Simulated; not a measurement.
Start of a relaxation of hexagonal WC (1 0 0) on germanium (0 0 1) (film strained to the substrate, started from cuts of the bulks and a machine-learned relaxation; slabs Ge12 and W8C8, which can lie off the formulas), prepared with a machine-learned potential:

```yaml
crystal:
  lattice:
    - [4.07294, 0.00000, 0.02002]
    - [0.00000, 4.07294, 0.01564]
    - [-0.19662, 0.45328, 27.26292]
  atoms:
    - { symbol: Ge, position: [0.13224, 0.98239, 0.08048] }
    - { symbol: Ge, position: [0.63663, 0.95604, 0.02562] }
    - { symbol: Ge, position: [0.59235, 0.48144, 0.18554] }
    - { symbol: Ge, position: [0.09635, 0.47804, 0.13284] }
    - { symbol: Ge, position: [0.06743, 0.97268, 0.29126] }
    - { symbol: Ge, position: [0.56807, 0.97605, 0.23812] }
    - { symbol: Ge, position: [0.56697, 0.44295, 0.39781] }
    - { symbol: Ge, position: [0.06472, 0.46506, 0.34457] }
    - { symbol: Ge, position: [0.09350, 0.85659, 0.50477] }
    - { symbol: Ge, position: [0.58742, 0.93185, 0.45116] }
    - { symbol: Ge, position: [0.62416, 0.63836, 0.58714] }
    - { symbol: Ge, position: [0.12404, 0.31511, 0.56441] }
    - { symbol: W, position: [0.63160, 0.00787, 0.66160] }
    - { symbol: W, position: [0.13141, 0.49214, 0.65653] }
    - { symbol: C, position: [0.63173, 0.49760, 0.69098] }
    - { symbol: C, position: [0.13213, 0.99527, 0.68592] }
    - { symbol: W, position: [0.88671, 0.23969, 0.75252] }
    - { symbol: W, position: [0.38450, 0.73926, 0.75194] }
    - { symbol: C, position: [0.88726, 0.73653, 0.78285] }
    - { symbol: C, position: [0.38557, 0.23418, 0.78299] }
    - { symbol: W, position: [0.13668, 0.47643, 0.84575] }
    - { symbol: W, position: [0.63663, 0.97625, 0.84613] }
    - { symbol: C, position: [0.13661, 0.97181, 0.87662] }
    - { symbol: C, position: [0.63667, 0.47226, 0.87650] }
    - { symbol: W, position: [0.38290, 0.70974, 0.94161] }
    - { symbol: W, position: [0.89129, 0.21665, 0.94146] }
    - { symbol: C, position: [0.39302, 0.21173, 0.96917] }
    - { symbol: C, position: [0.88263, 0.70795, 0.96950] }
```

These are PBE (plane waves to 420 eV, PAW) values and carry that method's errors. Spin–orbit coupling is left out; the runs are not spin-polarised. Its k-point mesh 8×8×1, Fermi–Dirac width 0.05 eV.

Held fixed: cell quantities a, b, gamma; free forces relaxed under 0.04 eV/Å.

Problem. What does it relax into, and how much energy is released?

Solution. The energy falls by 0.595 eV, and the end has space group P1.

```yaml
crystal:
  lattice:
    - [4.07283, -0.00005, 0.03548]
    - [0.00002, 4.07295, 0.01198]
    - [-0.09314, 0.42880, 27.26161]
  atoms:
    - { symbol: Ge, position: [0.12647, 0.96527, 0.08152] }
    - { symbol: Ge, position: [0.62754, 0.97617, 0.02360] }
    - { symbol: Ge, position: [0.62475, 0.45154, 0.18802] }
    - { symbol: Ge, position: [0.12644, 0.45820, 0.13500] }
    - { symbol: Ge, position: [0.12163, 0.93592, 0.29377] }
    - { symbol: Ge, position: [0.62339, 0.94455, 0.24088] }
    - { symbol: Ge, position: [0.61735, 0.42901, 0.39972] }
    - { symbol: Ge, position: [0.11891, 0.42870, 0.34672] }
    - { symbol: Ge, position: [0.11486, 0.81917, 0.50631] }
    - { symbol: Ge, position: [0.61468, 0.92126, 0.45310] }
    - { symbol: Ge, position: [0.50919, 0.60736, 0.58136] }
    - { symbol: Ge, position: [0.97440, 0.20456, 0.57531] }
    - { symbol: W, position: [0.64005, 0.02108, 0.65838] }
    - { symbol: W, position: [0.13401, 0.52396, 0.66015] }
    - { symbol: C, position: [0.63657, 0.51694, 0.68950] }
    - { symbol: C, position: [0.13762, 0.01767, 0.68935] }
    - { symbol: W, position: [0.88440, 0.26002, 0.75178] }
    - { symbol: W, position: [0.38544, 0.76007, 0.75172] }
    - { symbol: C, position: [0.88398, 0.75643, 0.78266] }
    - { symbol: C, position: [0.38397, 0.25549, 0.78270] }
    - { symbol: W, position: [0.13157, 0.49870, 0.84458] }
    - { symbol: W, position: [0.63163, 0.99872, 0.84451] }
    - { symbol: C, position: [0.13060, 0.99477, 0.87558] }
    - { symbol: C, position: [0.63048, 0.49497, 0.87536] }
    - { symbol: W, position: [0.37555, 0.73402, 0.93737] }
    - { symbol: W, position: [0.88141, 0.24029, 0.93739] }
    - { symbol: C, position: [0.39082, 0.22500, 0.96471] }
    - { symbol: C, position: [0.86351, 0.74208, 0.96473] }
```
